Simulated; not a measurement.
Unnamed-code run on Li2O (Fm-3m, 3 atoms in the cell): self-consistent single point.

Method of the run: PBE0, PAW files made with PBE (plane waves; the unnamed code).

```xyz
3
Lattice="0.0000 2.3822 2.3822 2.3822 0.0000 2.3822 2.3822 2.3822 0.0000" Properties=species:S:1:pos:R:3 pbc="T T T"
Li     3.5734     3.5734     3.5734
Li     1.1911     1.1911     1.1911
O      0.0000     0.0000     0.0000
```

Reference input (self-consistent single point, DFT, HSE06, plane waves, PAW files made with PBE): basis.ecutwfc = 420 eV; kpoints.mp_grid.grid = 8 8 8; hamiltonian.xc = hse06; hamiltonian.pseudopotentials = {kind: paw} (the program's default PAW files); scf.occupations.method = gaussian; scf.occupations.width = 0.05 eV. This run's input differs from it in these lines:

Unnamed-code input:
```diff
@@ -16,3 +16,3 @@
 hamiltonian:
-  xc: hse06
+  xc: pbe0
   pseudopotentials:
```

Output, abridged:

```
   [... inner SCF lines left out ...]
SCF 1 stopped early in 3 iterations: F = -979.822812 eV  dr2 = 1.56e-3
Functional: x = 0.75 pbe(κ = 0.804, μ = 0.2195149727645171) + 0.25 exact, c = pbe(β = 0.06672455060314922)
Exchange kernel: α = 0.2500, full range, Wigner–Seitz truncation, v(0) = 19987.0000 eV·Å³, q-mesh 8×8×8, nearest image of the exchange supercell L = 26.95 Å, …
SCF 2 stopped early in 7 iterations: F = -979.885790 eV  dr2 = 7.67e-7
hybrid outer 1: dexx = +5.005e-3 eV, tail = 8.59e-6 eV
Exchange kernel: α = 0.2500, full range, Wigner–Seitz truncation, v(0) = 19987.0000 eV·Å³, q-mesh 8×8×8, nearest image of the exchange supercell L = 26.95 Å, …
SCF 3 converged in 4 iterations: F = -979.885879 eV  dr2 = 9.57e-11
hybrid outer 2: dexx = +1.237e-7 eV, tail = 1.82e-9 eV, Δε = 1.40e-3 eV (about 2.55e-5 eV left of the loop's levels)
hybrid SCF converged: 2 outer / 11 inner (+3 warm-up), last move |dexx| = 1.24e-7 eV, tail = 1.82e-9 eV
Stability not checked (fock_operator)
Free energy (F): -979.885879 eV
Frozen-core exchange: fock
Internal energy: -979.885879 eV  (E = F + TS)
E sigma→0 (E₀):  -979.885879 eV
Fermi energy:    4.168989 eV
--- Forces (eV/Å), atoms counted from 1 ---
  atom   1  Li     0.00000000    -0.00000000    -0.00000000
   [... zero for the other atoms too ...]
--- Stress (GPa, compression-positive) ---
       -8.765087       0.000000      -0.000000
        0.000000      -8.765087       0.000000
       -0.000000      -0.000000      -8.765087
  P = ⅓ Tr σ = -8.7651 GPa (-87.651 kbar)
  The stress holds the Pulay correction. Without it, at fixed plane waves, as pw.x and ABINIT print it: P = -8.9290 GPa
```

The run converged, with 14 iterations in all over 3 SCF loops. Against the reference run the pressure moves little (-8.80 to -8.77 GPa) and the gap on the mesh goes from 6.198 to 6.922 eV.

The starting cell comes from a database of computed structures (which also holds hypothetical and non-ambient phases and stackings), without a prior relaxation at this level. Its lattice was rescaled by a random factor within 2.5 % of one. With a pressure of about -9 GPa the cell is away from its equilibrium volume at this level. The unnamed code's pressure includes its estimate of the finite-basis (Pulay) stress.
